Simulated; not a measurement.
A structure of Pb-slab on GaS (a run towards one local minimum of the spacing) (facing atoms over hollows or bridges; layers strained to one cell) off equilibrium:

```
CELL_PARAMETERS angstrom
      3.59134     0.00000     0.00000
     -1.79567     3.11019     0.00000
      0.00000     0.00000    34.13100
ATOMIC_POSITIONS crystal
  S  0.66667 0.33333 0.26369
  Ga 0.33333 0.66667 0.29563
  Ga 0.33333 0.66667 0.36770
  S  0.66667 0.33333 0.39964
  Pb 0.33333 0.66667 0.48460
  Pb 0.66667 0.33333 0.56851
  Pb 0.00000 0.00000 0.65241
  Pb 0.33333 0.66667 0.73631
```

The numbers are results of PBE+D3(BJ) (plane waves to 420 eV, PAW), not measurements. Spin–orbit coupling is left out. Its k-point mesh 15×15×1, Fermi–Dirac width 0.05 eV. A dipole correction is on.

Problem. What forces act on the atoms (eV/Å, in the order given)?

Solution. 
```json
[
 {"atom": "S1", "Fx": "0.000", "Fy": "0.000", "Fz": "-0.013"},
 {"atom": "Ga2", "Fx": "0.000", "Fy": "0.000", "Fz": "0.087"},
 {"atom": "Ga3", "Fx": "0.000", "Fy": "0.000", "Fz": "-0.359"},
 {"atom": "S4", "Fx": "0.000", "Fy": "0.000", "Fz": "0.028"},
 {"atom": "Pb5", "Fx": "0.000", "Fy": "0.000", "Fz": "0.458"},
 {"atom": "Pb6", "Fx": "0.000", "Fy": "0.000", "Fz": "-0.152"},
 {"atom": "Pb7", "Fx": "0.000", "Fy": "0.000", "Fz": "-0.020"},
 {"atom": "Pb8", "Fx": "0.000", "Fy": "0.000", "Fz": "-0.028"}
]
```
